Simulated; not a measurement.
# Hf, response to strain

Consider Hf in the hcp (Mg type) structure (space group P6_3/mmc, No. 194; a = 3.204 Å, c = 5.073 Å; relaxed with 0.1 eV smearing). Axes: x lies along a and z along c of the hexagonal cell.

Strains are applied to the cell and any free atomic positions relax; under biaxial strain the out-of-plane vector relaxes too.

Level of theory: PBE, without spin-orbit coupling.

Candidates:
(a) biaxial strain +2.00 %, plane normal [001], relaxed out of plane
(b) biaxial strain +3.00 %, plane normal [001], relaxed out of plane
(c) biaxial strain −0.50 %, plane normal [001], relaxed out of plane

Notes on the quantities. in-plane stress: mean in-plane stress (compression positive).

**Question.** Order them by in-plane stress, highest first.

**Answer.** (c) biaxial strain −0.50 %, plane normal [001], relaxed out of plane (+1.0 GPa), (a) biaxial strain +2.00 %, plane normal [001], relaxed out of plane (-3.8 GPa), (b) biaxial strain +3.00 %, plane normal [001], relaxed out of plane (-5.5 GPa)

Stability against distortions was not tested. The final runs are not spin-polarised.
